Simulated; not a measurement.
Cell and atoms of liquid or glassy (it is in mid-quench) Si24O56B2P2: The frame is taken from the quench, at a set temperature of 2537 K (mean kinetic temperature of the ramp that ends there 2698 K), run with the CHGNet potential and a short-range wall. O atoms were pushed apart under 1.9 Å during the dynamics, to hinder bonds among them. The volume is set by the preparation, not predicted. It is a model cell: composition and starting density were chosen by hand, and all elements were melted together. The stretch lasted under a few ps.

```xyz
84
Lattice="10.7716 0.0000 0.0000 0.0000 10.7716 0.0000 0.0000 0.0000 10.7716" Properties=species:S:1:pos:R:3 pbc="T T T"
Si     8.4420     8.9694     0.3905
Si     6.0535     4.6448     3.7751
Si     7.1117     0.2983     5.9278
Si     0.7858     2.4684     1.2115
Si     8.3239     1.6342     8.0386
Si     8.8731     2.1230     5.4131
Si     0.5837    10.2377     0.9162
Si     5.8514    10.5230     1.0011
Si     4.6626     9.4804     6.8821
Si     0.1689     3.9016     3.7709
Si     2.5580     2.8115     9.1892
Si     3.4987     8.6551     1.6129
Si     8.7119     3.1144     0.0845
Si    10.0486     9.8759     9.0863
Si     2.5576     5.6840     9.5867
Si     2.6904     7.2056     6.7638
Si     5.6057     5.0031    10.2370
Si     8.8249     5.9267     4.3304
Si     2.7886     4.6242     4.5462
Si     0.0071     8.6714     6.3379
Si     4.1400     9.4805     9.6577
Si     3.1900     0.7521     8.0070
Si     6.5525     2.8171     1.2814
Si     8.2613     6.0193     9.9063
O      1.8010     2.6258     0.0838
O      2.7791     6.4071     8.2617
O      2.2909     4.2370     8.6511
O      5.3544     1.4228     4.6527
O      4.2375     8.2747     0.0628
O      6.8054     5.8440     9.7143
O      7.8746     3.7658     1.3314
O      7.0028     1.0870     7.3459
O      9.9972     9.2589     1.1010
O      4.9928     5.7264     3.8670
O      0.4366    10.2717    10.0942
O      4.0074     4.9752     9.9852
O      0.8425     0.7165     1.7827
O     10.1202     5.3523     3.6843
O      2.0127     9.0496     1.3907
O      5.2967    10.4387    10.3311
O      4.6895     9.9126     1.8861
O      5.2450     5.8610     1.1537
O      8.7665     5.2043     5.9151
O      9.4776     0.7333     8.8031
O      6.6860     1.1897     1.4152
O      0.0500     9.6122     5.1067
O      7.5507     5.5624     3.1814
O      4.3932     2.4940     6.8516
O      5.8483     3.3564     2.7746
O      1.0245     3.4159     2.4492
O      3.0616    10.4621     9.4751
O      3.8747     7.5374     2.6334
O     10.6993     8.8407     8.0187
O      8.6035     6.4525     8.2543
O      7.0046     9.4967     0.9894
O      1.9620     6.3243     0.0193
O      5.9750     9.7219     5.9739
O      2.7232     5.8072     5.7292
O      5.8681     3.5206     0.0607
O      9.0464     4.8209    10.6314
O      3.6118     8.5469     6.1284
O      9.3978     2.9849     3.7368
O      9.9991     2.6729     0.6087
O      5.8946     4.0554     5.1962
O      9.5927     7.2343     6.0633
O      3.1204     5.0626     2.8469
O      1.2882     7.7882     6.4252
O      8.4304     7.2023     0.2728
O      8.5812     9.4197     9.5283
O      1.8210     1.6588     8.1255
O      8.6104    10.2482     6.0302
O      7.6144     1.5094     4.6441
O      3.8388     0.1337     6.5237
O      1.3365     3.9992     4.7358
O      3.8241     1.6431     9.3102
O      5.1967     9.1446     8.3840
O      3.4670     2.9841     4.5814
O      8.0109     2.7950     9.3055
O     10.2031     1.0842     5.3391
O      9.0668     2.5819     6.8204
B      8.7826     6.4296     6.9764
B      9.8665    10.4819     5.2189
P      4.7135     2.5886     5.3893
P      4.3560     5.9366     2.3328
```

All values below come from PBE, scalar-relativistic without spin-orbit coupling (plane waves to 420 eV, PAW). Sampling: the zone centre alone; Fermi-Dirac width 0.1 eV; no spin polarisation.

Question: What static pressure (without the ions' kinetic part) does the frame have on this sampling and cutoff?

Answer: 2.46 GPa

Question: Give the forces on the atoms.

Answer: 
```
atom     Fx     Fy     Fz
----  -----  -----  -----
Si1    0.79  -2.84  -0.82
Si2    6.74  -3.92  -2.09
Si3   -2.41  -1.67  -2.87
Si4   -2.31  -2.75   0.39
Si5    2.91   2.67   3.43
Si6    3.66   0.20  -9.90
Si7    1.14  -5.58   0.06
Si8   -1.13   2.31   0.60
Si9    1.37   1.75  -1.66
Si10  -6.47  -1.92  -3.59
Si11  -0.56  -5.13   2.00
Si12   3.27   3.68  -4.75
Si13  -3.50   6.79  -5.14
Si14  -1.03   3.42  -1.29
Si15   0.95  -3.86   0.04
Si16   2.01  -2.86  -0.64
Si17  -4.49  -1.50   2.96
Si18  -2.07  -3.29   1.83
Si19   1.37  -0.19   0.67
Si20  -2.04  -5.66   4.53
Si21   7.97  -4.61   3.83
Si22   0.51   1.90   1.28
Si23  -1.28   0.11   5.52
Si24   8.34   1.73   1.65
O25    2.77   0.65  -3.89
O26    1.15   6.32  -6.83
O27   -1.91   0.83   0.41
O28   -1.02   0.29   1.49
O29   -2.16   0.04  -0.37
O30   -7.75  -0.98  -1.62
O31   -0.91  -3.71   0.97
O32   -0.86  -0.46   0.35
O33   -2.27   0.36   0.95
O34   -2.44   4.94  -2.50
O35    1.54   0.56  -0.14
O36    3.86   0.28  -0.26
O37   -0.16   4.14   0.17
O38    2.20   1.12  -1.09
O39   -3.73   2.52  -0.22
O40    0.43   2.00  -1.61
O41   -2.56  -0.72   2.52
O42    0.64  -0.51  -0.21
O43   -2.27   2.34   0.32
O44   -0.01  -0.66  -1.85
O45   -1.09   0.37  -0.87
O46    1.53  -1.15  -2.15
O47    0.12   0.35   3.69
O48    0.41   1.21  -0.13
O49    0.07   0.85  -1.82
O50   -0.75   0.42   0.36
O51   -6.67   0.89  -4.25
O52    1.11  -4.90   0.94
O53   -0.84   1.64  -1.87
O54    0.12  -0.01   1.20
O55    5.92  -3.36   0.48
O56   -1.90   1.01   2.64
O57    3.04   1.73  -0.77
O58    1.35   0.06  -1.04
O59   -1.77   0.51  -2.51
O60    0.80   0.42  -3.22
O61   -1.16  -4.62   1.41
O62    2.60   0.60   3.86
O63    7.11  -4.09   2.51
O64   -0.95  -2.90   3.54
O65   -0.19   3.22   0.24
O66   -0.73   0.01  -0.88
O67   -0.06  -0.29  -0.91
O68   -0.02   2.95  -0.34
O69   -0.77  -1.60   2.54
O70   -0.66   0.29  -0.98
O71    0.93  -0.94  -1.90
O72   -0.37  -2.62   2.84
O73   -1.81  -0.14   4.63
O74    0.64   0.57   2.86
O75    0.82   4.65  -0.69
O76   -2.11  -1.00  -0.96
O77   -1.17   3.81  -1.08
O78    0.75  -1.66   0.74
O79   -0.23  -2.67  -1.71
O80   -0.98   1.57   6.19
B81    2.72  -2.37  -4.05
B82   -3.48   7.07   3.18
P83    3.10  -1.39   0.85
P84   -3.71   3.39   4.82
```
(forces in eV/Å)
